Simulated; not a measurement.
## AlRu: Al → P

Start from AlRu in the CsCl type structure (space group Pm-3m, No. 221; a = 2.9763 Å).

It is then changed as follows: full substitution Al → P, then cell and atoms are relaxed.

The values are results of PBEsol (PAW; 420 eV plane waves; no spin-orbit coupling), not measurements. Γ-centred 16×16×16 mesh, Fermi–Dirac width 0.05 eV.

```
quantity                                  base          changed      shift
-----------------------------  ---------------  ---------------  ---------
lattice parameter a                    2.976 Å          2.917 Å  -0.0596 Å
space group                    Pm-3m (No. 221)  Pm-3m (No. 221)          –
shortest interatomic distance          2.578 Å          2.526 Å   -0.052 Å
band gap                                  zero             zero          –
```

Final structure:

```
RuP
1.0
    2.91670     0.00000     0.00000
    0.00000     2.91670     0.00000
    0.00000     0.00000     2.91670
P Ru
1 1
Direct
  0.00000   0.00000   0.00000
  0.50000   0.50000   0.50000
```

Stability against distortions was not tested. As relaxed here, RuP is a hypothetical phase, not in the database extracts checked. The final runs are not spin-polarised. An odd electron count without spin: RuP and AlRu. Both have nearly the same density of states at the Fermi level, about 0.85 states/eV per atom. Magnetic states were not tried.
